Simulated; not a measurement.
# By hand: formation energy of Ta2BN (R-3m) from the elements

This concerns the formation energy of Ta2BN (R-3m) from the elements. Reaction: B (R-3m) + 2 Ta (bcc) + 1/2 N2 (gas) → Ta2BN (R-3m). Negative: the products are lower in energy. The value is per atom of the solid.

Ta2BN (R-3m), 4 atoms in the cell; this is a structure built by hand that this text hasn't matched to a measured one. Conventional cell: a = b = 3.1889 Å, c = 15.6882 Å, α = β = 90.00°, γ = 120.00°.

Method: PAW, neutral cells at 0 K with nuclei at rest, on structures from PBE. The program runs with its PAW set soft_1. Other levels take these structures. The lattices are those relaxed with PBE, so at other levels the solids can be strained. A dispersion term (D3(BJ), or D4 for r2SCAN) was computed beside these levels and is taken off wherever the name lacks it. Spin-orbit coupling is left out.

Total energies of the cells in eV, at zero smearing width. They compare only within one column; the weights balance every element.

| cell | atoms | weight | r2SCAN |
|---|---|---|---|
| Ta2BN (R-3m) | 4 | +12 | -20435.30662 |
| B (R-3m) | 12 | −1 | -1878.64557 |
| Ta (bcc) | 1 | −24 | -9945.17116 |
| N2 (gas) | 2 | −6 | -769.62317 |

r2SCAN: 12 × (-20435.30662) − (-1878.64557) − 24 × (-9945.17116) − 6 × (-769.62317) = -43.187 eV; dividing by 48 atoms gives -0.90 eV/atom.

What follows from the r2SCAN value: A formula unit of Ta2BN has 4 atoms, so it forms with -0.8997 × 4 = -3.599 eV, or -347.2 kJ/mol at 96.485 kJ/mol per eV.
